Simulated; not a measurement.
Reference: BP (F-43m), PBE with spin-orbit coupling, rigid bands (plane waves, PAW); axes and stresses refer to this cell.

```
CELL_PARAMETERS angstrom
      0.00000     2.26008     2.26008
      2.26008     0.00000     2.26008
      2.26008     2.26008     0.00000
ATOMIC_POSITIONS crystal
  B  0.00000 0.00000 0.00000
  P  0.25000 0.25000 0.25000
```

- electron conductivity mass: 0.33 mₑ
- Seebeck coefficient, p-type 1e19 cm⁻³: 326 μV/K
- band gap: 1.21 eV

Problem. After one change the values are electron conductivity mass 0.33 mₑ; Seebeck coefficient, p-type 1e19 cm⁻³ 161 μV/K; band gap 0.47 eV. Which change was made?
A) uniaxial stress along [001] of 12 GPa (compression positive)
B) hydrostatic pressure of 4 GPa (compression positive)
C) uniaxial stress along [110] of -4 GPa (compression positive)
D) biaxial stress in (001) of 12 GPa (compression positive)

Solution. A, uniaxial stress along [001] of 12 GPa (compression positive)

Masses are for dilute carriers at 300 K, harmonic means over directions unless an axis is named. Seebeck coefficients are for the stated density at 300 K, with one relaxation time for all states and whether or not that doping can be reached. Stresses and pressures are the targets of the relaxation.  The structure type is held under load, also where the real crystal would transform.
